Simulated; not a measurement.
System: ZrAl₃ (I4/mmm, No. 139). Method: PBE (plane waves, PAW).

Numerical settings: plane-wave cutoff 520 eV, scalar-relativistic PAW data made under PBE.

Computed at the level's own relaxed cell.

**Question.** What does this level give for the equilibrium volume per atom, lattice parameter a and c axis length?

**Answer.** 
- equilibrium volume per atom = 17.47 Å³/atom
- lattice parameter a = 4.016 Å
- c axis length = 17.324 Å

Note: the bulk modulus comes from volumes at which shape and atoms were relaxed.
